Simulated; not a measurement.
Start from Si in the diamond structure (space group Fd-3m, No. 227; a = 5.434 Å). Axes: x, y, z lie along the cube axes.

The change: compressive biaxial strain of 0.19 % in the plane normal to [110], as in epitaxy on a mismatched substrate; the out-of-plane cell vector and the atoms relax.

All numbers come from PBEsol (PAW, without spin-orbit coupling).

Q: Give the band edges at the high-symmetry points of the new zone, measured from its valence-band maximum.

A: 
| point | valence edge (eV) | conduction edge (eV) |
|---|---|---|
| Γ | 0.00 | 2.50 |
| X | -2.87 | 0.55 |
| F₂ | -2.48 | 1.06 |
| Σ₀ | -2.48 | 1.06 |
| Y₀ | -2.45 | 1.09 |
| U₀ | -2.45 | 1.09 |
| R | -1.21 | 1.44 |
| W | -3.92 | 4.18 |
| S | -1.20 | 1.47 |
| T | -2.88 | 0.59 |

The smallest gap among the sampled k-points is 0.45 eV, indirect, from Γ to a point between Γ and X. The k-points along this line are too coarsely spaced to place the conduction minimum closely.

Stability against distortions was not tested. Labels are those of the standard path for the cell's own space group.
